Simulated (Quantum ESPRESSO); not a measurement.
Quantum ESPRESSO 7.5 runs on several systems. Levels: (1) DFT, PBE, plane waves, SSSP 1.1.2 efficiency PBE; (2) DFT, PBE, plane waves, PseudoDojo 0.5 standard norm-conserving PBE (local tails restored to the Coulomb form). Common settings: task = scf, tprnfor = true, tstress = false, diagonalization = david (default), mixing_mode = plain (default), mixing_beta = 0.7 (default), mixing_ndim = 8 (default).

One run each, counts alone.

```csv
no.,system,kind,level,k_points,ecutwfc,ecutrho,occupations,smearing,degauss,conv_thr,cell edges (Å),k-points computed,bands,electrons,layout,SCF iterations
1,"bcc Li, atoms displaced (Li10), 10 atoms","metal, long cell",(1),5×5×1,45 Ry,360 Ry,smearing,mv,0.02 Ry,1e-08 Ry,3.5×3.5×17.6,13,19,30,8 ranks,20
2,"CsCl-type NiAl, 4 atoms","metal, bulk",(1),6×12×12,45 Ry,360 Ry,smearing,mv,0.02 Ry,4e-09 Ry,5.8×2.9×2.9,112,25,42,8 ranks,23
3,"Fe(100) slab of 3 layers, 1x1, unrelaxed, 3 atoms, spin-polarised from a ferromagnetic start (nspin = 2, starting_magnetization 0.3 on Fe)","metal, slab or sheet, spin-polarised",(1),7×7×1,45 Ry,360 Ry,smearing,mv,0.02 Ry,3e-09 Ry,"2.9×2.9×14.9, vacuum 12",10,29,48,8 ranks,15
4,"Cu(111) slab of 7 layers, 1x1, atoms displaced (Cu7), unrelaxed, 7 atoms","metal, slab or sheet",(1),6×6×1,45 Ry,360 Ry,smearing,mv,0.02 Ry,7e-09 Ry,"2.6×2.6×21.5, vacuum 9",20,80,133,8 ranks,41
5,"unreconstructed Si(100) slab of 6 layers, 1x1, atoms displaced (Si6), unrelaxed, 6 atoms","group-14 elements, slab or sheet",(2),6×6×1,36 Ry,144 Ry,smearing,mv,0.02 Ry,6e-09 Ry,"3.8×3.8×30.8, vacuum 24",20,16,24,8 ranks,13
6,"hBN sheet, 2x2, atoms displaced (B4N4), 8 atoms","compound, slab or sheet",(1),3×3×1,45 Ry,360 Ry,fixed,not set,not set,8e-09 Ry,"5.0×5.0×20.0, vacuum 20",5,16,32,8 ranks,15
```

Changes, each made alone in every run:
A. mixing_mode: plain (default) → TF; mixing_beta: 0.7 (default) → 0.4
B. mixing_beta: 0.7 (default) → 0.1
C. mixing_beta: 0.7 (default) → 1

Question: Predict, system by system, whether each change lowers, keeps or raises the SCF iterations (bar: a quarter, and three at the least).

Answer: 
- A helps for 1, 2 and costs for 3, 5, 6; within the bar: 4.
- B helps for 4 and costs for 3, 5, 6; within the bar: 1, 2.
- C helps for no system and costs for 3, 4; within the bar: 1, 2, 5, 6.

| no. | before | A (ratio) | B (ratio) | C (ratio) |
|---|---|---|---|---|
| 1 | 20 | 14 (0.70) | 22 (1.1) | 23 (1.1) |
| 2 | 23 | 17 (0.74) | 22 (0.96) | 26 (1.1) |
| 3 | 15 | 27 (1.8) | 51 (3.4) | 20 (1.3) |
| 4 | 41 | 32 (0.78) | 28 (0.68) | 78 (1.9) |
| 5 | 13 | 36 (2.8) | 24 (1.8) | 15 (1.2) |
| 6 | 15 | 35 (2.3) | 36 (2.4) | 15 (1.0) |

Pairs with a ratio agree in their result (bars such as 1.0 meV/atom in energy, 10 meV/Å in forces (largest component), 0.020 μB/atom in absolute magnetization).
